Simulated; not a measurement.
A run: bulk MoS2 in its ordinary 2H stacking (two layers a cell, second turned by 180° and not shifted sideways, P6_3/mmc); PBE-D3(BJ) (PAW, scalar-relativistic without spin-orbit coupling).

Input:

Input:
```yaml
crystal:
  lattice:
    - [3.1493748104, 0, 0]
    - [-1.5746874052, 2.7274385918, 0]
    - [0, 0, 12.0902878602]
  atoms:
    - { symbol: S, position: [0.3333333333, 0.6666666667, 0.1204911269] }
    - { symbol: Mo, position: [0.6666666667, 0.3333333333, 0.25] }
    - { symbol: S, position: [0.3333333333, 0.6666666667, 0.3795088731] }
    - { symbol: S, position: [0.6666666667, 0.3333333333, 0.6204911269] }
    - { symbol: Mo, position: [0.3333333333, 0.6666666667, 0.75] }
    - { symbol: S, position: [0.6666666667, 0.3333333333, 0.8795088731] }
basis: { ecutwfc: 420, ecutrho_ratio: 4, xc_grid: 2, fft_grid_basis: typed }
kpoints: { mp_grid: { grid: [12, 12, 3] } }
hamiltonian:
  xc: pbe
  dispersion: d3bj
  pseudopotentials: { kind: paw }
scf: { occupations: { method: fermi_dirac, width: 0.05 }, convergence: { dr2_threshold: 0.0000000006 } }
output: { forces: true, stress: true }
checkpoint: { write: state.ck, write_every: 1000 }
```

Output (explanatory and most iteration lines left out):

```
Pseudopotential: S, paw, valence charge 6
Pseudopotential: Mo, paw, valence charge 14
Crystal: 6 atoms, lattice volume = 103.852 Å³
Basis set: ecut = 420 eV, 2009 PW (Γ), exchange–correlation on 48×48×162 points (8 copies of the dense FFT grid, shifted against one another)
Bands: 32, of which v1, the nominal top of the filled ones, is band 26 counted from 1 (25 counted from 0)
Symmetry: 24 space group operations
Space group: P63/mmc (ITA 194), of the structure as read, at distance tolerance 4.7e-5 Å
k-points: 38 of 432
Functional: x = pbe(κ = 0.804, μ = 0.2195149727645171), c = pbe(β = 0.06672455060314922)
SCF iter   1: F=—  HF=-13528.085380 eV  |F-HF|=—  |Δ(HF+E_count)|=         —  Δρ=5.67e-3  dr2=9.17e-3  ethr=1.77e-3  ⟨swp⟩=6.6  Hψ=5302  notcnv=0
SCF iter   2: F=—  HF=-13528.093362 eV  |F-HF|=—  |Δ(HF+E_count)|=   7.98e-3  Δρ=3.23e-3  dr2=2.75e-3  ethr=1.76e-5  ⟨swp⟩=2.1  Hψ=2208  notcnv=0
SCF 1 converged in 8 iterations: F = -13528.098027 eV  dr2 = 1.43e-11
SCF converged after 8 iterations
Free energy (F): -13528.098027 eV
Internal energy: -13528.098021 eV  (E = F + TS)
E sigma→0 (E₀):  -13528.098024 eV
Entropy (-TS):   -0.000006 eV (-0.001 meV/atom)
Fermi energy:    11.817130 eV
  E_disp       = -2.625535  (pairwise vdW)
--- Forces (eV/Å), atoms counted from 1 ---
  atom   1  S      0.00000000     0.00000000    -0.00037153
  atom   2  Mo     0.00000000     0.00000000     0.00000000
  atom   3  S     -0.00000000     0.00000000     0.00037153
  atom   4  S      0.00000000    -0.00000000    -0.00037153
  atom   5  Mo    -0.00000000    -0.00000000     0.00000000
  atom   6  S      0.00000000    -0.00000000     0.00037153
--- Stress (GPa, compression-positive) ---
       -0.006486       0.000000       0.000000
        0.000000      -0.006486       0.000000
        0.000000       0.000000      -0.002854
  P = ⅓ Tr σ = -0.0053 GPa (-0.053 kbar)
```

Relaxations can't break the symmetry they start with, and stability was not tested.
